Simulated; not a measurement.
Given:

Host crystal: tetragonal HfO2, with a band gap (PBE, scalar-relativistic without spin-orbit coupling).

End structure of SiH3 on the 1x1 (101) surface of tetragonal HfO2 (a metastable polymorph) (cut with top plane O), one in a 2x1 cell, started at the site 'top O':

```xyz
40
Lattice="7.2087 0.0000 0.0000 0.0000 6.3798 0.0000 0.0000 0.0000 27.0000" Properties=species:S:1:pos:R:3 pbc="T T T"
O      1.8022     3.1786     9.7183
O      5.4065     3.1786     9.7183
O      0.0000     0.3987     9.8916
O      3.6044     0.3987     9.8916
Hf     0.0000     4.3219    10.6690
Hf     3.6044     4.3219    10.6690
Hf     1.8022     1.2825    10.5172
Hf     5.4065     1.2825    10.5172
O      1.8022     5.2749    11.1815
O      5.4065     5.2749    11.1815
O      0.0000     2.4889    11.5079
O      3.6044     2.4889    11.5079
O      1.8022     1.0607    12.6196
O      5.4065     1.0607    12.6196
O      0.0000     4.6421    12.8574
O      3.6044     4.6421    12.8574
Hf    -0.0849     2.2419    13.5442
Hf     3.6312     2.3432    13.5290
Hf     1.7980     5.5695    13.4323
Hf     5.4043     5.4842    13.4947
O      1.7739     3.1210    14.1729
O      5.3889     3.2610    13.9162
O      0.0074     0.3116    14.4147
O      3.6571     0.4883    14.3920
O      2.0283     5.2983    15.5344
O      5.2999     5.2946    15.6085
O     -0.1336     2.5605    15.7477
O      3.6321     2.6587    16.0197
Hf    -0.0292     0.1582    16.4717
Hf     3.6229     0.3500    16.4349
Hf     1.6484     3.3970    16.2672
Hf     5.4315     3.4702    16.6847
O      1.7233     1.1715    17.0002
O      5.4644     1.0982    17.1268
O      0.1225     4.6345    17.2499
O      3.7415     5.0003    17.7049
Si     3.7668     4.7952    19.3776
H      5.1359     4.8776    19.9650
H      2.9334     5.9185    19.9284
H      3.1241     3.4948    19.7381
```

Set-up: 40 atoms, 7.6 Å thick at the start under the adsorbate (thin: gaps and levels are the slab's own); mesh 3x3x1; 0.01 eV smearing; dipole correction on; 16 atoms held, the rest relaxed; no symmetry held; spin-polarised, ending with about 1.0 μB a cell; orders that need a larger cell were not tried, no spin-orbit, no U, no dispersion correction. At the end it is bonded to O. In PBE this state lies 0.08 eV over the lowest of the starts that converged ('bridge O-O (span 4.0 Å)', where the adsorbate broke or entered a bond of the host).

A negative adsorption energy means that the adsorbate is more stable on the surface than in its reference.

**Question.** Estimate the adsorption energy against SiH4(g) − ½ H2(g) that PBE returns for this input.

**Answer.** 0.66 eV

**Question.** Estimate the change of the step from the bottom to the top vacuum level, against the clean slab that PBE returns for this input.

**Answer.** 0.083 eV
